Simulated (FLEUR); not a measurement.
Worked example: self-consistent single point of BaMg₂Sb₂ (P-3m1, 5 atoms in the cell) in FLEUR.

Method of the run: LDA (Vosko-Wilk-Nusair), all-electron FLAPW (FLEUR), scalar-relativistic valence with spin-orbit coupling in second variation run with FLEUR.

```xyz
5
Lattice="4.7985 0.0000 0.0000 -2.3993 4.1557 0.0000 0.0000 0.0000 8.2059" Properties=species:S:1:pos:R:3 pbc="T T T"
Ba     0.0000     0.0000     0.0000
Mg     2.3993     1.3852     3.0908
Mg     0.0000     2.7704     5.1151
Sb     2.3993     1.3852     5.9945
Sb     0.0000     2.7704     2.2114
```

Reference input (self-consistent single point, DFT, LDA (Vosko-Wilk-Nusair), all-electron FLAPW (FLEUR), scalar-relativistic valence): Kmax = 4 1/bohr; GmaxXC = 16 1/bohr; xcFunctional = vwn; jspins = 1; l_soc = F; mode = hist; fermiSmearingEnergy = 0.0001 Htr; mesh (inpgen div1-3) = 6 6 3; inpgen gamma flag = true; Gmax = 16 1/bohr; numbands = 0; maxIterBroyd = 99. This run's input differs from it in these lines:

```diff
@@ -19,2 +19,3 @@
 &kpt div1=6 div2=6 div3=3 gamma=t /
+&soc 0.0 0.0 /
 &end /
@@ -32,5 +33,5 @@
       <magnetism jspins="1"/>
-      <soc l_soc="F" theta="0.0" phi="0.0" spav="F"/>
+      <soc l_soc="T" theta="0.0" phi="0.0" spav="F"/>
       <expertModes spex="0" secvar="F"/>
-      <geometryOptimization l_f="T" forcealpha="1.0" forcemix="BFGS" epsdisp="0.00001" epsforce="0.00001"/>
+      <geometryOptimization l_f="F" forcealpha="1.0" forcemix="BFGS" epsdisp="0.00001" epsforce="0.00001"/>
       <ldaU l_linMix="F" mixParam="0.05" spinf="1.0"/>
```

Log, with long lists cut:

```
 Iteration:     1   Distance:       4.06561187 me/bohr^3
 Iteration:     2   Distance:       3.76733290 me/bohr^3
 Iteration:     3   Distance:       1.74011088 me/bohr^3
 Iteration:     4   Distance:       0.86241309 me/bohr^3
 Iteration:     5   Distance:       0.74619525 me/bohr^3
   [... 7 lines left out ...]
 Iteration:    13   Distance:       0.00037442 me/bohr^3
 Iteration:    14   Distance:       0.00006193 me/bohr^3
 Iteration:    15   Distance:       0.00005691 me/bohr^3
 Iteration:    16   Distance:       0.00000744 me/bohr^3
 Run finished successfully
 Stop message:
   all done

[file out, last iteration]
             iter=     16
[...]
          total density-effective poten   -3.5811595369E+04
          total charge density-energy d   -5.5382863344E+02
 Updated energy parameters for spin:           1
[...]
 fermi energy and band-weighting factors:
   [... 20 lines left out ...]

[...]
FERMIE:
          first approx. to ef    (T=0)  :   0.191290 htr   (energy of the highest occ. eigenvalue)
          number of occ. states  (T=0)  :       1320
          first approx. to seigv (T=0)  : -91.921377 htr
          sum of weights of occ. states :  60.000000
          sum of semicore charge        :   0.000000 e
FERHIS:  Fermi-Energy by histogram:
          bandgap                     :   0.022616 htr
   [... lines left out ...]
          charge neutrality (T=0)     :   0.000000    (zero if the highest occ. eigenvalue is "entirely" occupied)
 Direct bandgap for spin            1 :    4.1549950413287989E-002  Htr
 ---->    free energy=                    -21488.7607480322 htr
   [... lines left out ...]
---->    distance of charge densities for spin  1                 it=   16:     0.000007 me/bohr**3
GENERALIZED ANDERSON MIXING: alpha=   0.05000 History-length=15
     ******* it= 16  is completed********
```

The run converged in 16 iterations. Against the reference run the gap on the mesh goes from 0.827 to 0.615 eV.

The starting cell comes from a database of computed structures (which also holds hypothetical and non-ambient phases and stackings), without a prior relaxation at this level. Values depend on the basis (sphere radii, cutoffs, local orbitals), which need not be converged.

Cost on one core of a shared machine: roughly 4 min.
